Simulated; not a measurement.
Unnamed-code run on FeNi (P4/mmm, 2 atoms in the cell): self-consistent single point.

Computed with PBEsol, default PAW files made with PBE (plane waves; the unnamed code).

```xyz
2
Lattice="2.5125 0.0000 0.0000 0.0000 2.5125 0.0000 0.0000 0.0000 3.5530" Properties=species:S:1:pos:R:3 pbc="T T T"
Fe     0.0000     0.0000     0.0000
Ni     1.2562     1.2562     1.7765
```
Moments meant for the start (each program seeds them in its own way; μB, in the order of the atoms Fe Ni): 4.0 2.0.

Reference input (self-consistent single point, DFT, PBEsol, plane waves, default PAW files made with PBE): kpoints.mp_grid.grid = 13 13 9; hamiltonian.xc = pbesol; hamiltonian.pseudopotentials = {kind: paw} (the program's default PAW files); magnetization.spin_polarized = true; scf.occupations.method = gaussian; scf.occupations.width = 0.05 eV. This run's input differs from it in these lines:

```diff
@@ -19,4 +19,4 @@
   occupations:
-    method: gaussian
-    width: 0.05 eV
+    method: cold
+    width: 0.2 eV
 output:
```

Log, with long lists cut:

```
SCF iter   1: F=—  HF=-10253.866022 eV  |F-HF|=—  |Δ(HF+E_count)|=         —  Δρ=1.91e-1 (↑1.91e-1 ↓8.09e-2)  dr2=2.45e0  dr2_m=3.54e0  M=3.416 μB ∫|m|=3.553 μB  β_m=0.30  ethr=3.10e-3  ⟨swp⟩=4.6  Hψ=23802  notcnv=0
Mixer restart at iter 1: flushing history
all-band conjugate gradients solve this SCF's bands
preconditioner: auto → none
   [... lines left out ...]
SCF iter  14: F=—  HF=-10253.909237 eV  |F-HF|=—  |Δ(HF+E_count)|=   6.81e-9  S|Δr|=    0.00e0  Δρ=2.05e-5 (↑2.83e-6 ↓2.05e-5)  dr2=1.01e-7  dr2_m=1.73e-8  M=3.245 μB ∫|m|=3.508 μB  β_m=0.81  ethr=2.94e-10  ⟨swp⟩=7.8  Hψ=24095  notcnv=0
SCF iter  15: F=-10253.909237 eV  HF=-10253.909237 eV  |F-HF|=1.69e-8  |Δ(HF+E_count)|=   4.78e-9  S|Δr|=    0.00e0  Δρ=7.38e-6 (↑2.48e-6 ↓7.38e-6)  dr2=1.72e-8  dr2_m=1.52e-9  M=3.245 μB ∫|m|=3.508 μB  ethr=2.94e-10  ⟨swp⟩=3.0  Hψ=16787  notcnv=0
SCF 1 converged in 15 iterations: F = -10253.909237 eV  dr2 = 1.72e-8
Stability not checked (fill_not_monotonic)
Magnetization: 3.2447 μB (18.6224 up, 15.3776 down)
Absolute magnetization: 3.5087 μB (∫|ρ↑−ρ↓|, with the PAW one-centre terms)
Spin contamination: 0.0760 ħ² per cell (⟨S²⟩ above its minimum at these occupations)
Per-site moments (μB) at R_I (Å): [(2.636567395172652, 1.036369846066836), (0.6825305861341491, 1.036369846066836)]
Free energy (F): -10253.909237 eV
Internal energy: -10253.915983 eV  (E = F + TS)
E sigma→0 (E₀):  -10253.911486 eV
Entropy (-TS):   0.006745 eV (3.373 meV/atom)
Fermi energy:    18.154492 eV
   [... lines left out ...]
  atom   2  Ni     0.00000000     0.00000000     0.00000000
--- Stress (GPa, compression-positive) ---
       -8.099033       0.000000       0.000000
        0.000000      -8.099033       0.000000
        0.000000       0.000000      -7.260862
  P = ⅓ Tr σ = -7.8196 GPa (-78.196 kbar)
  The stress holds the Pulay correction. Without it, at fixed plane waves, as pw.x and ABINIT print it: P = -7.8991 GPa
```

The run converged in 15 iterations. Against the reference run the free energy goes up by 1.5 meV/atom, the pressure goes from -8.02 to -7.82 GPa and the size of the net moment hardly changes (1.61 to 1.62 μB/atom).

The starting cell comes from a database of published, mostly measured structures (it also holds non-ambient and calculated ones), without a prior relaxation at this level. Its lattice was rescaled by a random factor within 2.5 % of one. The magnetic order is the one reached from the typed start; others were not searched systematically. With a pressure of about -8 GPa the cell is away from its equilibrium volume at this level. The unnamed code's pressure includes its estimate of the finite-basis (Pulay) stress.

Keys are those of the unnamed code.
